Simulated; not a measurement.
Unnamed-code run on a sheet of HfS2 (3 atoms in the cell): self-consistent single point.

Computed with PBE (plane waves, PAW; the unnamed code).

```xyz
3
Lattice="3.6134 0.0000 0.0000 -1.8067 3.1293 0.0000 0.0000 0.0000 16.9379" Properties=species:S:1:pos:R:3 pbc="T T T"
Hf     0.0139    -0.0255     8.5165
S      0.0399     2.1172     9.9593
S      1.7529     1.0376     6.9311
```

Reference input (self-consistent single point, DFT, PBE, plane waves, default PAW files): basis.ecutwfc = 30.9 Ry; kpoints.mp_grid.grid = 6 6 1; hamiltonian.xc = pbe; hamiltonian.pseudopotentials = {kind: paw} (the program's default PAW files); scf.occupations.method = cold; scf.occupations.width = 0.0073 Ry. This run's input differs from it in these lines:

Unnamed-code input:
```diff
@@ -17,3 +17,3 @@
 scf:
-  occupations: { method: cold, width: 0.0073 Ry }
+  occupations: { method: fermi_dirac, width: 0.022 Ry }
 output:
```

Output (repeated stretches shortened):

```
SCF iter   1: F=—  HF=-17530.130074 eV  |F-HF|=—  |Δ(HF+E_count)|=         —  Δρ=1.22e-3  dr2=4.52e-3  ethr=1.77e-3  ⟨swp⟩=7.4  Hψ=2744  notcnv=0
all-band conjugate gradients solve this SCF's bands
preconditioner: auto → LDOS
SCF iter   2: F=—  HF=-17530.130907 eV  |F-HF|=—  |Δ(HF+E_count)|=   8.33e-4  Δρ=1.04e-3  dr2=5.77e-3  ethr=1.19e-5  ⟨swp⟩=2.9  Hψ=1303  notcnv=0
   [... lines left out ...]
SCF iter   5: F=—  HF=-17530.129099 eV  |F-HF|=—  |Δ(HF+E_count)|=   1.03e-5  Δρ=1.86e-5  dr2=1.10e-6  ethr=1.19e-7  ⟨swp⟩=2.0  Hψ=815  notcnv=0
iter 6 met the thresholds in force, and the SCF goes on: an eigenvalue changes by 15.05 meV, over its tolerance of 10.00 meV (output.eigenvalues, Limitations)
SCF iter   6: F=-17530.129100 eV  HF=-17530.129100 eV  |F-HF|=1.69e-7  |Δ(HF+E_count)|=   3.92e-7  Δρ=7.34e-6  dr2=6.07e-8  ethr=2.63e-10  ⟨swp⟩=10.3  Hψ=3279  notcnv=0
SCF iter   7: F=-17530.129100 eV  HF=-17530.129100 eV  |F-HF|=1.17e-8  |Δ(HF+E_count)|=   1.72e-7  Δρ=1.80e-6  dr2=5.13e-9  ethr=1.60e-10  ⟨swp⟩=5.5  Hψ=2328  notcnv=0
SCF 1 converged in 7 iterations: F = -17530.129100 eV  dr2 = 5.13e-9
an eigenvalue changed by more than its tolerance at an iteration that met the thresholds in force, so the SCF went on 1 time …
Free energy (F): -17530.129100 eV
Internal energy: -17529.998101 eV  (E = F + TS)
E sigma→0 (E₀):  -17530.063600 eV
Entropy (-TS):   -0.130999 eV (-43.666 meV/atom)
Fermi energy:    -0.441478 eV
--- Forces (eV/Å), atoms counted from 1 ---
  atom   1  Hf     0.06079458     0.13159780    -1.15272723
  atom   2  S     -0.30997704    -0.22399841     0.08345066
  atom   3  S      0.24918459     0.09239892     1.06928873
--- Stress (GPa, compression-positive) ---
        0.107408       0.170093      -0.704604
        0.170093      -0.222392      -0.392899
       -0.704604      -0.392899      -1.317979
  P = ⅓ Tr σ = -0.4777 GPa (-4.777 kbar)
  The stress holds the Pulay correction. Without it, at fixed plane waves, as pw.x and ABINIT print it: P = -0.4853 GPa
```

The run converged in 7 iterations. Against the reference run the free energy falls by 11.6 meV/atom and the largest force goes from 1.223 to 1.162 eV/Å.

The starting cell was generated: these elements placed on a structure prototype, without a prior relaxation; it need not be a known phase or ordering of this composition. Its atoms were displaced at random. Spin-orbit coupling is off. Forces in this geometry exceed 1 eV/Å.
